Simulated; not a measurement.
Cell A: BN (P6₃/mmc), 4 atoms in the cell, k-point mesh 18×18×6 on the run's own vectors.
```
CELL_PARAMETERS angstrom
      2.50646     0.00000     0.00000
     -1.25323     2.17066     0.00000
      0.00000     0.00000     6.61979
ATOMIC_POSITIONS crystal
  B  0.33333 0.66667 0.25000
  B  0.66667 0.33333 0.75000
  N  0.33333 0.66667 0.75000
  N  0.66667 0.33333 0.25000
```

Cell B: Si3N4 (P6₃/m), 14 atoms in the cell, k-point mesh 12×6×6 on the run's own vectors.
N4Si3 has the hexagonal space group P6₃/m (No. 176), Pearson symbol hP14. Cell: a = b = 7.619 Å, c = 2.911 Å, α = β = 90.00°, γ = 120.00°. Si on 6h sees 4 N at 1.733–1.739 Å (tetrahedral). N1 on 2d has 3 Si at 1.733 Å (trigonal planar). N2 on 6h has 3 Si at 1.739 Å (trigonal planar). (Neighbours: up to the widest gap in distance over summed covalent radii, below 1.35, at either atom.)

Cell C: GaN (wurtzite, P6₃mc), 4 atoms in the cell, k-point mesh 12×12×8 on the run's own vectors.
```yaml
crystal:
  lattice:
    - [3.19655, 0.00000, 0.00000]
    - [-1.59827, 2.76829, 0.00000]
    - [0.00000, 0.00000, 5.20871]
  atoms:
    - { symbol: Ga, position: [0.66667, 0.33333, 0.49919] }
    - { symbol: Ga, position: [0.33333, 0.66667, 0.99919] }
    - { symbol: N, position: [0.66667, 0.33333, 0.87581] }
    - { symbol: N, position: [0.33333, 0.66667, 0.37581] }
```

Cell D: AlN (wurtzite, P6₃mc), 4 atoms in the cell, k-point mesh 12×12×8 on the run's own vectors.
AlN has the hexagonal space group P6₃mc (No. 186), the wurtzite structure, Pearson symbol hP4. Conventional cell: a = b = 3.109 Å, c = 4.979 Å, α = β = 90.00°, γ = 120.00°. Al on 2b has 4 N at 1.889–1.901 Å (tetrahedral). N on 2b sees 4 Al at 1.889–1.901 Å (tetrahedral). (Neighbours: up to the widest gap in distance over summed covalent radii, below 1.35, at either atom; cation-cation and far metal-metal contacts left out.)

Cell E: ZrN (rock salt, Fm-3m), 2 atoms in the cell; metallic (partly filled levels) with PBE, k-point mesh 12×12×12 on the run's own vectors.
```cif
data_NZr
_chemical_formula_sum 'Zr1 N1'
_space_group_name_H-M_alt 'P 1'
_space_group_IT_number 1
_cell_length_a 3.22339
_cell_length_b 3.22339
_cell_length_c 3.22339
_cell_angle_alpha 60.000
_cell_angle_beta 60.000
_cell_angle_gamma 60.000
loop_
_space_group_symop_operation_xyz
  'x, y, z'
loop_
_atom_site_label
_atom_site_type_symbol
_atom_site_fract_x
_atom_site_fract_y
_atom_site_fract_z
_atom_site_occupancy
Zr1 Zr 0.50000 0.50000 0.50000 1
N1 N 0.00000 0.00000 0.00000 1
```

Computed with an electronic-structure code (plane waves, PAW), the program's default PAW set, cutoff 500 eV. The structures are at rest with PBE+D3(BJ); other levels are single points on them. Neutral cells; Fermi-Dirac smearing of at most 0.05 eV in the solids, energies taken to zero width. The lattices are those relaxed with PBE+D3(BJ), so at other levels the solids can be strained. The structures are the rest points that the relaxations reached, not proven lowest. A dispersion term ran beside these levels; it doesn't touch the electrons. Electrons of density maxima off the nuclei are shared among the atoms. Mean over the atoms, with the range where they differ; positive means electrons lost.

Task: Put the candidates in order of Bader charge of N (e), lowest first, for r2SCAN.

Result: D (-2.49), B (-2.40), A (-2.30), E (-1.98), C (-1.65)

The program is a first-principles code.
